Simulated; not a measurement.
Start from SnTe in the rock salt structure (space group Fm-3m, No. 225).

```
SnTe
1.0
    0.00000     3.20463     3.20463
    3.20463     0.00000     3.20463
    3.20463     3.20463     0.00000
Te Sn
1 1
Direct
  0.00000   0.00000   0.00000
  0.50000   0.50000   0.50000
```

Cartesian axes are those of the cell as printed.

All numbers come from Kohn–Sham DFT with the PBE functional, run with PAW and 420 eV plane waves, without spin-orbit coupling, earlier PAW set.

Before the change:

```
Quantity            Value
---------------  --------
Band gap          0.05 eV
Volume per atom  32.91 Å³
```

Modification: uniaxial stress, 3 GPa compression along z, with the cell and atoms free to relax against it.

### Question
Estimate the effect on the energy relative to the base.

### Answer
The energy rises by 6.6 meV/atom.

### Question
Predict the new band gap.

### Answer
The band gap goes from 0.05 eV to zero.

### Question
Estimate the effect on the volume per atom.

### Answer
The volume per atom decreases by 0.71 Å³ (32.91 Å³ → 32.20 Å³).

Spin-orbit coupling, missing from the scalar runs, can matter with Te. Load acts through the strain it causes; cell and atoms are relaxed under it. Beyond what the load breaks, stability against distortions was not tested. The final runs are not spin-polarised. Gaps under 0.05 eV, about the width of the smearing, are given as zero. The zero or small gap of SnTe can change with the level of theory.
